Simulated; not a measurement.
## PbI2 under a change: biaxial strain +4.47 %, plane normal [001], relaxed out of plane

Consider PbI2 in the CdI2 type structure (space group P-3m1, No. 164; a = 4.560 Å, c = 7.056 Å). Axes: x lies along a and z along c of the hexagonal cell.

The change: tensile biaxial strain of 4.47 % in the plane normal to [001], as in epitaxy on a mismatched substrate; the out-of-plane cell vector and the atoms relax.

All numbers come from r2SCAN+rVV10 (plane waves to 500 eV, PAW, spin-orbit coupling left out), earlier PAW set. Γ-centred 8×8×5 mesh, Fermi–Dirac width 0.05 eV.

```csv
quantity,base,changed,shift
volume per atom,42.36 Å³,44.13 Å³,+1.77 Å³
shortest interatomic distance,3.236 Å,3.267 Å,+0.031 Å
"pressure (mean of the normal stresses, compression positive)",0.0 kbar,-7.4 kbar,-7.4 kbar
band gap,2.59 eV,2.35 eV,-0.233 eV
gap character,direct at A,"indirect, H → A",–
width of the top valence band,0.92 eV,0.68 eV,-0.24 eV
electron mass (principal values),"0.24, 0.24, 1.3 mₑ (at A)","0.27, 0.27, 1.9 mₑ (at A)",–
hole mass (principal values),"0.61, 1.1, 1.1 mₑ (at A)","0.61, 0.64, 0.64 mₑ (at H)",–
out-of-plane strain,–,-4.55 %,–
ratio −ε⊥/ε∥,–,1.02,–
mean in-plane stress (compression positive),–,-1.1 GPa,–
```

Final structure (turned so that z lies along the plane normal):

```
PbI2
1.0
    4.76418     0.00000     0.00000
    2.38209     4.12590     0.00000
    0.00000     0.00000     6.73472
Pb I
1 2
Direct
  0.00000   0.00000   0.00000
  0.33333   0.33333   0.26188
  0.66667   0.66667   0.73812
```

With I and Pb present, leaving out spin-orbit coupling can change the band edges. Effective masses come from finite differences of ±0.01 Å⁻¹. Whether these cells are dynamically stable was not tested.

The program is a code for electronic structure.
